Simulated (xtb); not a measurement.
xtb 6.7.1, GFN2-xTB: Zr(OMe)2(OEt)2 (CC[O][Zr]([O]C)([O]C)[O]CC), 27 atoms. The geometry is a generated start, not checked to be a minimum at this level.

```json
{
 "run_flags": "--grad",
 "method": "GFN2-xTB",
 "--acc": "1 (default)",
 "--etemp (K)": "300 (default)",
 "basis_functions": "66",
 "valence_electrons": "68"
}
```

```xyz
27

Zr    -0.3577     0.0130    -0.6334
O     -2.0835     0.7648    -0.8591
C     -3.1434     0.1501    -0.1864
H     -3.3983     0.7130     0.7295
H     -4.0389     0.1387    -0.8316
H     -2.8989    -0.8979     0.0956
O      0.0054    -1.3183    -1.9380
C     -1.1381    -1.9558    -2.4315
H     -1.8053    -1.2325    -2.9464
H     -0.8401    -2.7245    -3.1622
H     -1.6987    -2.4619    -1.6157
O     -0.2594    -0.8302     1.0534
C     -0.1165     0.0756     2.1145
C      0.0988    -0.6793     3.4310
H      0.7563     0.7424     1.9354
H     -1.0317     0.7035     2.2021
H      0.9715    -1.3218     3.3351
H      0.2500     0.0158     4.2525
H     -0.7675    -1.3032     3.6403
O      0.9353     1.3854    -0.6837
C      2.2190     0.8527    -0.8782
C      3.2209     1.9732    -1.1811
H      2.5459     0.3183     0.0434
H      2.2103     0.1321    -1.7280
H      3.1908     2.7080    -0.3790
H      4.2275     1.5734    -1.2673
H      2.9461     2.4654    -2.1114
```

Charge 0 and multiplicity 1 are set for this test and not shown to be the ground state.

One run each on 1 thread. Values of broydamp tried: 0.02, 0.05, 0.1, 0.2, 0.4 (default), 0.6, 0.8, 1.

### Question
Which value of broydamp needs the fewest SCC iterations, and what happens away from it?

### Answer
Fewest SCC iterations, within one of each other: 0.4 (default) with 12, 0.6 with 12, 0.8 with 12, 1 with 12. The count rises to 19 at 0.02. All converge to one solution.

```
broydamp       SCC iterations            end
-------------  --------------  -------------
0.02                       19  same solution
0.05                       18  same solution
0.1                        15  same solution
0.2                        14  same solution
0.4 (default)              12  same solution
0.6                        12  same solution
0.8                        12  same solution
1                          12  same solution
```
